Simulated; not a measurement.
```
CELL_PARAMETERS angstrom
      3.79871    -0.00008    -0.04908
     -0.00042     3.79804    -0.09879
      0.47839    -0.94123    34.37877
ATOMIC_POSITIONS crystal
  Ti 0.50005 0.91138 0.07491
  Ti 0.96617 0.01683 0.28737
  O  0.47172 0.88150 0.01744
  O  0.47544 0.41730 0.08569
  O  0.97809 0.91435 0.07434
  O  0.47073 0.94100 0.13533
  Ti 0.96680 0.48080 0.21680
  Ti 0.46292 0.44909 0.14643
  O  0.96730 0.45119 0.15789
  O  0.96611 0.98773 0.22855
  O  0.46663 0.47669 0.20405
  O  0.96693 0.51069 0.27457
  Ti 0.46596 0.05101 0.35795
  O  0.46642 0.02215 0.29913
  O  0.46571 0.55806 0.36967
  O  0.96619 0.04663 0.34516
  O  0.46695 0.08060 0.41582
  Ti 0.96501 0.62321 0.49957
  Ti 0.46615 0.58683 0.42864
  O  0.96645 0.59171 0.44022
  O  0.96300 0.12871 0.51069
  O  0.46586 0.61750 0.48617
  O  0.97392 0.65117 0.55685
  S  0.47250 0.17925 0.61320
  S  0.47032 0.25842 0.77314
  S  0.97087 0.71872 0.69293
  S  0.46879 0.33687 0.93235
  S  0.96946 0.79809 0.85335
  Zn 0.47108 0.69791 0.65150
  Zn 0.97402 0.15725 0.56946
  Zn 0.46988 0.77791 0.81340
  Zn 0.97073 0.23801 0.73270
  Zn 0.46735 0.37331 0.99941
  Zn 0.96962 0.31817 0.89466
```

The first 23 atoms are the substrate (TiO2-ana), the rest the film (ZnS-zb).

The numbers are results of PBE (plane waves to 420 eV, PAW), not measurements. Spin–orbit coupling is left out; PBE gaps are too small against experiment. Its k-point mesh 6×6×1, Fermi–Dirac width 0.05 eV.

**Question.** Describe the bonding at the interfaces, and give the slope of the mean potential energy in the substrate.

**Answer.** A periodic stack without vacuum, zinc-blende ZnS (0 0 1) on anatase TiO2 (0 0 1) (film strained to the substrate, started from cuts of the bulks and a machine-learned relaxation; metallic at this level, with no gap by band count; slabs Ti7O16 and S5Zn6, which can lie off the formulas): substrate slab Ti7O16, film S5Zn6, surface cells [[0, 1], [-1, 0]] and [[1, 0], [1, 1]], film strained by -1.3 and -1.3 %, outermost planes O/O and Zn/Zn as cut, which need not be the usual terminations and can put a slab off its formula.
- interface area: 14.4 Å²
- period: 34.35 Å
- heights between the nearest atoms of the two slabs at the two interfaces: 0.43 and 0.62 Å
- O–Zn contacts across the interfaces within 1.22 times the sum of covalent radii: 5, mean 1.98 Å
- Ti–Zn contacts across the interfaces within 1.22 times the sum of covalent radii: 4, mean 3.14 Å
- spin-polarised check at this geometry: keeps a moment, energy -0.01 eV
- slope of the mean potential energy in the substrate: +2.1 MV/cm × e
